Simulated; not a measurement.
# (Sr,Ba)TiO3: Ba$_{5}$Sr$_{3}$Ti$_{8}$O$_{24}$

A 40-atom cell of (Sr,Ba)TiO3 started in the perovskite structure, site fractions Sr 0.375, Ba 0.625, short-range order -0.24 among the nearest mixed sites of the first mixed sublattice (0 is random, a negative value favours unlike neighbours), space group P1 at the end.

Computed with PBE (plane waves to 420 eV, PAW). Scalar-relativistic, without spin–orbit coupling; the runs are not spin-polarised; PBE gaps are too small against experiment. Its k-point mesh 3×3×3, Fermi–Dirac width 0.01 eV.

The volume per atom comes out as 12.97 Å³, the Ba–O bonds (within 1.22 times the sum of covalent radii) comes out as 2.855 Å on average, from 2.760 to 3.000 (60) and the O–Ti bonds (within 1.22 times the sum of covalent radii) comes out as 2.016 Å on average, from 1.852 to 2.219 (48). The Ba–Ti distances (cation–cation contacts, not bonds) come out as 3.484 Å on average, from 3.406 to 3.593 (40) and the O–Sr bonds (within 1.22 times the sum of covalent radii) is 2.826 Å on average, from 2.647 to 3.095 (36). The check of the structure type comes out as not passed: over a tenth of the atoms count other neighbours than the ideal type within 1.2 times their shortest bond (scaled by covalent radii), so no mixing enthalpy is given. The perovskite framework is still there: each Ti keeps six O neighbours and each Ba or Sr twelve, but the Ti atoms sit off the centres of their octahedra, and the uneven bonds upset the count. The PBE gap over the mesh and listed points off it comes out as 2.35 eV.

```xyz
40
Lattice="7.9598 -0.0132 0.0120 -0.0134 8.0842 -0.0251 0.0121 -0.0251 8.0623" Properties=species:S:1:pos:R:3 pbc="T T T"
Sr    -0.0263     0.0731    -0.0790
Ba    -0.0058     0.0123     3.9916
Ba    -0.0187     4.0706    -0.0490
Sr    -0.0296     4.1143     3.9300
Sr     3.9506     0.0699    -0.0761
Ba     3.9732     0.0067     3.9987
Ba     3.9602     4.0625    -0.0440
Ba     3.9680     4.0556     3.9818
Ti     1.9296     2.0802     1.9122
Ti     1.9374     2.0802     5.9531
Ti     1.9370     6.1552     1.8891
Ti     1.9305     6.1344     5.9547
Ti     5.9296     2.0721     1.9147
Ti     5.9457     2.0754     5.9571
Ti     5.9282     6.1509     1.8929
Ti     5.9292     6.1310     5.9623
O      2.0161     1.9365     0.0508
O      1.9947     1.9672     4.0891
O      2.0014     6.0464     0.0364
O      1.9844     6.0061     4.0831
O      5.9963     1.9315     0.0555
O      6.0215     1.9676     4.0940
O      5.9995     6.0409     0.0409
O      6.0182     5.9957     4.0895
O      2.0146    -0.0804     2.0082
O      2.0270    -0.0945     6.1196
O      1.9815     3.9456     2.0357
O      1.9910     3.9392     6.0528
O      6.0104    -0.0855     2.0141
O      6.0073    -0.0997     6.1230
O      6.0198     3.9386     2.0451
O      6.0216     3.9338     6.0528
O      0.0392     1.9510     2.0174
O      0.0437     1.9171     6.1093
O      0.0325     5.9998     2.0400
O      0.0382     6.0191     6.0722
O      4.0254     1.9437     2.0231
O      4.0310     1.9293     6.0978
O      4.0162     6.0169     2.0202
O      4.0241     6.0142     6.0837
```
